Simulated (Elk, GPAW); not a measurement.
An Elk input for a self-consistent single point of RuAl (P1, 2 atoms in the cell) (DFT, PBE, all-electron FP-LAPW, Elk's shipped species files, APW+lo basis with extra local orbitals):

```
tasks
  0

xctype
  20

rgkmax
  7.5

gmaxvr
  14.0

nxlo
  2

lorbcnd
  .true.

rmtscf
  0.94

lmaxi
  3

stype
  0

swidth
  0.00183747

maxscl
  100

avec
    5.5372754904    0.0000000000    0.0000000000
    0.0000000000    5.5372754904    0.0000000000
    0.0000000000    0.0000000000    5.5372754904

sppath
  'species/'

atoms
  2
  'Al.in'
  1
  0.4975390000  0.4920570000  0.4945840000    0.0 0.0 0.0
  'Ru.in'
  1
  0.0024610000  0.0079430000  0.0054160000    0.0 0.0 0.0

ngridk
  7 7 7
```

Question: Give the GPAW input for the same structure, mesh, smearing and functional.

Answer: One input that does it (others would too):

```python
from ase import Atoms
from ase.units import GPa
from gpaw import GPAW, PW

atoms = Atoms(['Al', 'Ru'],
              cell=[[2.930200, 0.000000, 0.000000],
                    [0.000000, 2.930200, 0.000000],
                    [0.000000, 0.000000, 2.930200]],
              positions=[[1.457889, 1.441825, 1.449230],
                         [0.007211, 0.023275, 0.015870]],
              pbc=True)

calc = GPAW(mode=PW(600),
            xc='PBE',
            kpts=(7, 7, 7),
            occupations={'name': 'methfessel-paxton', 'width': 0.05, 'order': 0},
            nbands=-6,
            convergence={'density': 1e-05},
            symmetry={'symmorphic': False, 'tolerance': 0.0005},
            maxiter=120,
            txt='-')

atoms.calc = calc

energy = atoms.get_potential_energy()
print('Energy (eV):', round(energy, 6))
forces = atoms.get_forces()
print('Forces (eV/Ang):')
print(forces.round(5))
stress = atoms.get_stress()
print('Stress (GPa, Voigt):', (stress / GPa).round(4))
```

Basis, cutoffs, solver keys and any potentials are the target program's own. This input uses DFT PBE, plane waves, GPAW PAW datasets PBE (gpaw-data 1.0.1).

The starting cell has typed, rounded lattice constants, without a prior relaxation at this level. Its atoms were displaced at random from the sites of space group no. 221. For this run, on top of that: lattice scaled by 0.98.
